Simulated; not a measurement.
Band offset of MgTe/CdTe (001) on InSb by the potential line-up, from a (001) superlattice of 14 double layers of MgTe and 4 of CdTe (both in the zinc blende type), in-plane lattice that of InSb; the cell holds Mg14Te18Cd4 (MgTe held in this type, which need not be the stable form). Offsets are the edge of CdTe less that of MgTe.

Values marked by level come from PBE (plane waves to 420 eV, PAW); HSE06 (plane waves to 420 eV, PAW). Geometries and values that name no level are of the first. Scalar-relativistic, without spin–orbit coupling; with elements this heavy it can move edges by tenths of an eV. Its k-point mesh 5×5×1, Fermi–Dirac width 0.01 eV. HSE06 ran on meshes of its own (4×4×3); its edges and gaps are taken over the mesh and over extra points off it, mostly where PBE has its edges.

| quantity (eV) | MgTe | CdTe |
|---|---|---|
| valence edge over the bulk's mean potential (HSE06) | -0.932 | -0.652 |
| conduction edge over the same (HSE06) | 2.086 | 0.743 |

In the superlattice the mean electrostatic potential energy in CdTe lies +0.255 eV against that in MgTe (PBE).

Task: Work out the offsets and the type of alignment.

Result: Valence: -0.652 − (-0.932) + (+0.255) = +0.535 eV. Conduction: 0.743 − (2.086) + (+0.255) = -1.088 eV. The junction is type I (straddling).
